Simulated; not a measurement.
Consider this model of amorphous Si24O48Na.

```
NaO48Si24
1.0
   10.32983     0.00000     0.00000
    0.00000    10.32983     0.00000
    0.00000     0.00000    10.32983
Si O Na
24 48 1
Direct
  0.07958   0.08780   0.14768
  0.91675   0.31500   0.10700
  0.55693   0.45001   0.13756
  0.72541   0.17897   0.63144
  0.49672   0.18602   0.67613
  0.12711   0.56246   0.72727
  0.13927   0.06264   0.44656
  0.23809   0.31719   0.56108
  0.28101   0.92132   0.05195
  0.59778   0.57445   0.86336
  0.90434   0.57318   0.93981
  0.52318   0.00809   0.89472
  0.38407   0.45634   0.34898
  0.77053   0.81275   0.48575
  0.64940   0.54973   0.38553
  0.66035   0.05240   0.31334
  0.00436   0.85634   0.98011
  0.79500   0.30175   0.39161
  0.32537   0.70967   0.45125
  0.40768   0.61739   0.73949
  0.05861   0.79523   0.52993
  0.68467   0.18179   0.07053
  0.38364   0.93830   0.32275
  0.78671   0.93097   0.76982
  0.50507   0.70668   0.83381
  0.41555   0.41609   0.20048
  0.63389   0.55760   0.22726
  0.51663   0.47668   0.43566
  0.92581   0.90293   0.84601
  0.41594   0.92385   0.97213
  0.76606   0.45270   0.42466
  0.94423   0.71211   0.00806
  0.62950   0.26791   0.72633
  0.63408   0.31440   0.13869
  0.83646   0.24412   0.53693
  0.43099   0.81975   0.41447
  0.18013   0.76830   0.43601
  0.06471   0.07919   0.30732
  0.07070   0.95667   0.54924
  0.15651   0.43473   0.63225
  0.31621   0.59669   0.34390
  0.73357   0.94106   0.39942
  0.07773   0.69655   0.65329
  0.81472   0.07978   0.71800
  0.65690   0.92785   0.85974
  0.05276   0.23537   0.09574
  0.36885   0.27029   0.63892
  0.72236   0.06170   0.16766
  0.75677   0.58501   0.87392
  0.82190   0.23044   0.00871
  0.98451   0.97145   0.08926
  0.57062   0.13448   0.97592
  0.51887   0.49933   0.74215
  0.91402   0.46405   0.05520
  0.36912   0.66370   0.59461
  0.67733   0.69083   0.44854
  0.50797   0.02501   0.28742
  0.00932   0.52962   0.82813
  0.67543   0.20280   0.36245
  0.28512   0.35448   0.41544
  0.22420   0.06606   0.08558
  0.88845   0.30604   0.26430
  0.28850   0.03030   0.40989
  0.76258   0.83992   0.64268
  0.16534   0.84447   0.97018
  0.59202   0.10579   0.57060
  0.26473   0.58783   0.80425
  0.54375   0.50866   0.99508
  0.13872   0.19274   0.54162
  0.92097   0.77047   0.45723
  0.44468   0.07159   0.77255
  0.31598   0.86716   0.19717
  0.03844   0.10685   0.73519
```

Method: PBE, scalar-relativistic without spin-orbit coupling (plane waves to 420 eV, PAW). Neutral PBE cell, which sets geometry, pressure and energy: sampling: a 2×2×2 Γ-centred mesh; Fermi-Dirac width 0.02 eV; collinear spin, started from a total moment of 1 μB.

Preparation: random packing, a CHGNet melt and quench, and a DFT relaxation. O atoms were pushed apart under 1.9 Å during the dynamics, to hinder bonds among them. The hot cell started wider than the set density and was brought back towards it in steps. It is the lowest in DFT energy of 2 quenches. It is a model cell: composition and starting density were chosen by hand, and all elements were melted together. No dispersion term was used. Its density started from a set value of 2.21 and ended at 2.21 g/cm³. The simulated quench (nominally 320 K/ps over its main leg) is rapid and tends to freeze in more defects than a deposited or slowly cooled glass has. One small periodic cell is one sample of the glass; other quenches scatter about these values. The volume was held where the preparation left it.

### Question
Give the pressure and the band gap, if there is one.

### Answer

* **Pressure on a 2×2×2 Γ-centred mesh**: 0.18 GPa
* **Largest force and stress component on that mesh (the relaxation ran on the zone centre alone)**: 0.11 eV/Å and 1.5 GPa
* **Gap on a 2×2×2 Γ-centred mesh (PBE)**: none (a band crosses the Fermi energy)
* **Net moment**: 0.00 μB

The cell has an odd number of electrons, and its highest occupied band is filled at some k-points and empty at others. A closed spacing in one fast-quenched cell at PBE doesn't show the material to be a metal.

Cut-offs for bonds: Si-Si 2.60 Å, Si-O 1.90 Å, Si-Na 3.05 Å, O-O 1.58 Å, O-Na 2.78 Å, Na-Na 3.65 Å. Two cations that share two anions don't count as bonded, nor two that share one unless they lie closer than Si-Si 2.38 Å, Si-Na 2.96 Å, Na-Na 3.55 Å.
